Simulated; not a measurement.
A 16-atom cell of (Mo,W) started in the body-centred cubic structure, site fractions Mo 0.500, W 0.500, short-range order +0.12 in the first shell of the mixed sites (0 is random, a negative value favours unlike neighbours), space group P-1 at the end. The mixed sublattice has 16 sites.

The mixing enthalpy is taken against the end members in the body-centred cubic type (the stable form of both Mo and W), relaxed in the same cell and mesh.

Computed with PBE (plane waves to 420 eV, PAW). Scalar-relativistic, without spin–orbit coupling; the runs are not spin-polarised. Its k-point mesh 5×6×5, Fermi–Dirac width 0.05 eV.

| cell | energy at zero smearing (eV) |
|---|---|
| Mo | -79296.344 |
| W | -166157.193 |
| MoW | -122726.801 |

Problem. Work out the mixing enthalpy per mixed site and the interaction parameter Ω of a regular solution.

Solution. With x = 8/16 of the second end member, ΔH = [-122726.801 − 8/16 × (-79296.344) − 8/16 × (-166157.193)] / 16 = -2 meV against the separate end members. Ω = ΔH / x(1 − x) = -8 meV. This Ω belongs to one slightly clustered arrangement, whereas a regular solution supposes random mixing, and a mixing enthalpy this small is sensitive to the k-point mesh.
